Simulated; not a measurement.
Worked example: self-consistent single point of NbC (P6_3/mmc, 4 atoms in the cell) in the unnamed code.

Method of the run: PBEsol, PAW files made with PBE (plane waves; the unnamed code).

The change in words: lattice scaled by 0.98. Reference geometry:
```
CELL_PARAMETERS angstrom
      3.68897     0.00000     0.00000
     -1.84449     3.19475     0.00000
      0.00000     0.00000     4.43994
ATOMIC_POSITIONS crystal
  Nb 0.33333 0.66667 0.25000
  Nb 0.66667 0.33333 0.75000
  C  0.33333 0.66667 0.75000
  C  0.66667 0.33333 0.25000
```

Reference input (self-consistent single point, DFT, PBEsol, plane waves, PAW files made with PBE): basis.ecutwfc = 30.9 Ry; kpoints.mp_grid.grid = 8 8 6; hamiltonian.xc = pbesol; hamiltonian.pseudopotentials = {kind: paw} (the program's default PAW files); scf.occupations.method = fermi_dirac; scf.occupations.width = 0.01 Ry. This run's input differs from it in these lines:

```diff
@@ -2,5 +2,5 @@
   lattice:
-    - [3.688973, 0.000000, 0.000000]
-    - [-1.844487, 3.194745, 0.000000]
-    - [0.000000, 0.000000, 4.439942]
+    - [3.615194, 0.000000, 0.000000]
+    - [-1.807597, 3.130850, 0.000000]
+    - [0.000000, 0.000000, 4.351143]
   atoms:
```

The program printed (abridged):

```
SCF iter   1: F=—  HF=-9490.633071 eV  |F-HF|=—  |Δ(HF+E_count)|=         —  Δρ=1.61e-1  dr2=1.81e1  ethr=3.10e-3  ⟨swp⟩=5.1  Hψ=3858  notcnv=0
all-band conjugate gradients solve this SCF's bands
preconditioner: auto → Kerker (q_TF=auto, 2.565 Å⁻¹)
SCF iter   2: F=—  HF=-9486.232470 eV  |F-HF|=—  |Δ(HF+E_count)|=    4.40e0  Δρ=4.58e-2  dr2=1.04e0  ethr=3.10e-3  ⟨swp⟩=3.2  Hψ=2115  notcnv=0
   [... lines left out ...]
SCF iter   6: F=—  HF=-9485.983714 eV  |F-HF|=—  |Δ(HF+E_count)|=   1.70e-4  Δρ=4.38e-4  dr2=1.31e-4  ethr=3.16e-6  ⟨swp⟩=2.3  Hψ=1108  notcnv=0
SCF iter   7: F=—  HF=-9485.983693 eV  |F-HF|=—  |Δ(HF+E_count)|=   2.13e-5  Δρ=3.58e-5  dr2=2.96e-7  ethr=3.85e-7  ⟨swp⟩=2.2  Hψ=1289  notcnv=0
SCF iter   8: F=—  HF=-9485.983662 eV  |F-HF|=—  |Δ(HF+E_count)|=   3.05e-5  Δρ=8.73e-6  dr2=4.12e-8  ethr=2.94e-10  ⟨swp⟩=7.0  Hψ=4028  notcnv=0
SCF iter   9: F=-9485.983662 eV  HF=-9485.983662 eV  |F-HF|=9.09e-12  |Δ(HF+E_count)|=   7.85e-9  Δρ=7.68e-7  dr2=2.30e-10  ethr=1.21e-10  ⟨swp⟩=1.7  Hψ=2841  notcnv=0
SCF 1 converged in 9 iterations: F = -9485.983662 eV  dr2 = 2.30e-10
Free energy (F): -9485.983662 eV
Internal energy: -9485.882166 eV  (E = F + TS)
E sigma→0 (E₀):  -9485.932914 eV
Entropy (-TS):   -0.101496 eV (-25.374 meV/atom)
Fermi energy:    16.355864 eV
--- Forces (eV/Å), atoms counted from 1 ---
  atom   1  Nb    -0.00000000    -0.00000000     0.00000000
   [... zero for the other atoms too ...]
--- Stress (GPa, compression-positive) ---
       14.260371      -0.000000       0.000000
       -0.000000      14.260371       0.000000
        0.000000       0.000000      11.829932
  P = ⅓ Tr σ = 13.4502 GPa (134.502 kbar)
  The stress holds the Pulay correction. Without it, at fixed plane waves, as pw.x and ABINIT print it: P = 13.3193 GPa
```

The run converged in 9 iterations. Against the reference run the free energy rises by 23.1 meV/atom and the pressure goes from -3.00 to 13.45 GPa.

NbC normally has the rocksalt structure; this hexagonal cell, with flat layers of Nb and C, is a hypothetical phase. It comes from a database of computed structures, without a prior relaxation at this level. Its lattice was rescaled by a random factor within 2.5 % of one. For this run, on top of that: lattice scaled by 0.98. Spin polarisation is off. With a pressure of about 13 GPa the cell is away from its equilibrium volume at this level. The unnamed code's pressure includes its estimate of the finite-basis (Pulay) stress.

Keys are those of the unnamed code.
